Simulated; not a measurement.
Cubic perovskite RbZnF₃, treated with HSE06 (PAW).

Numerical settings: plane-wave cutoff 460 eV, 6×6×6 k mesh, Fermi–Dirac smearing 0.01 eV, scalar-relativistic PAW data made under PBE.

Results at a series of volumes:

| V (Å³/atom) | E − E_lowest (meV/atom) | P (GPa) |
|---|---|---|
| 13.453 | 9.79 | 4.52 |
| 13.807 | 2.48 | 2.17 |
| 14.161 | 0.00 | 0.12 |
| 14.393 | 0.71 | -1.07 |
| 14.869 | 7.12 | -3.19 |

Fit the third-order Birch–Murnaghan equation and give B0 and B′.

V0 = 14.183 Å³/atom, B0 = 75.4 GPa, B′ = 4.7 (fit to the energies at full precision).

Measured, for comparison: equilibrium volume per atom 14.01 Å³/atom (temperature not stated, not corrected to a static lattice; as tabulated in Moreira and Dias (2007), arXiv:cond-mat/0703451). Computed (rounded) less measured: equilibrium volume per atom +1.2 %.

Computed values are for the static lattice.
